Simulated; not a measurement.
A 96-atom cell of Ag on the Hf site in polar orthorhombic HfO2 (PBE cell), charge −3, off equilibrium (a step of a relaxation). Method: HSE06, PAW (plane waves to 420 eV). Γ-point k-points, no spin polarisation. The relaxation began from a geometry prepared with PBE, with small random moves.

```
96
Lattice="10.588 0.000 0.000 0.000 10.138 0.000 0.000 0.000 10.202" Properties=species:S:1:pos:R:3 pbc="T T T"
Ag     0.040     1.200     1.491
Hf     2.439     1.372     3.869
Hf     2.773     3.680     1.304
Hf     5.091     3.727     3.860
O      0.787     0.305     3.508
O      1.374     2.862    -0.038
O      1.501     2.855     2.720
O      2.041     0.212     0.446
O      3.394     4.783     3.136
O      3.879     2.311     0.045
O      4.074     2.368     2.577
O      4.546     4.739     0.555
Hf     0.200     1.337     6.426
Hf     2.432     1.329     9.024
Hf     2.811     3.703     6.433
Hf     5.108     3.710     8.986
O      0.719     0.301     8.215
O      1.198     2.731     5.181
O      1.448     2.679     7.674
O      2.010     0.385     5.806
O      3.355     4.733     8.226
O      3.854     2.377     5.140
O      4.122     2.379     7.679
O      4.572     4.746     5.677
Hf     0.154     6.418     1.342
Hf     2.456     6.420     3.878
Hf     2.821     8.789     1.312
Hf     5.110     8.803     3.860
O      0.704     5.448     3.166
O      1.173     7.730     0.021
O      1.448     7.806     2.594
O      1.942     5.444     0.633
O      3.392     9.831     3.090
O      3.845     7.424     0.025
O      4.103     7.424     2.591
O      4.638     9.760     0.586
Hf     0.185     6.400     6.453
Hf     2.459     6.392     9.008
Hf     2.841     8.806     6.457
Hf     5.133     8.794     8.978
O      0.715     5.380     8.246
O      1.179     7.771     5.163
O      1.507     7.730     7.686
O      1.940     5.401     5.690
O      3.414     9.802     8.220
O      3.828     7.451     5.135
O      4.140     7.430     7.687
O      4.599     9.813     5.658
Hf     5.443     1.344     1.314
Hf     7.764     1.387     3.850
Hf     8.116     3.722     1.351
Hf    10.422     3.697     3.842
O      6.018     0.342     3.130
O      6.423     2.676     0.022
O      6.666     2.737     2.574
O      7.214     0.342     0.570
O      8.680     4.832     3.108
O      8.971     2.553    -0.081
O      9.220     2.470     2.689
O      9.898     4.727     0.622
Hf     5.483     1.351     6.417
Hf     7.776     1.359     8.989
Hf     8.158     3.726     6.439
Hf    10.446     3.667     9.050
O      6.015     0.322     8.198
O      6.492     2.715     5.125
O      6.775     2.699     7.678
O      7.229     0.339     5.670
O      8.683     4.763     8.183
O      9.151     2.347     5.176
O      9.433     2.350     7.692
O      9.880     4.744     5.665
Hf     5.460     6.405     1.326
Hf     7.761     6.437     3.879
Hf     8.140     8.791     1.306
Hf    10.398     8.802     3.910
O      6.019     5.397     3.118
O      6.489     7.755     0.035
O      6.723     7.771     2.596
O      7.179     5.369     0.548
O      8.661     9.822     3.128
O      9.113     7.288     0.051
O      9.382     7.460     2.586
O      9.752     9.616     0.459
Hf     5.471     6.406     6.424
Hf     7.769     6.387     8.975
Hf     8.115     8.806     6.437
Hf    10.395     8.802     8.994
O      6.008     5.373     8.206
O      6.466     7.780     5.148
O      6.765     7.753     7.693
O      7.221     5.393     5.670
O      8.638     9.816     8.201
O      9.111     7.425     5.155
O      9.407     7.439     7.690
O      9.869     9.767     5.746
```

Question: Which atoms (counted from 1) feel the largest forces, and how much energy is released by the end of this relaxation?

Answer: 
| atom | Fx | Fy | Fz | size (eV/Å) |
|---|---|---|---|---|
| Ag1 | 0.36 | -0.02 | -0.64 | 0.73 |
| O59 | -0.29 | 0.07 | 0.15 | 0.34 |
| O5 | -0.05 | -0.05 | 0.28 | 0.29 |
| Hf2 | 0.10 | 0.03 | 0.17 | 0.20 |
Relaxation lowers the energy by 0.091 eV.
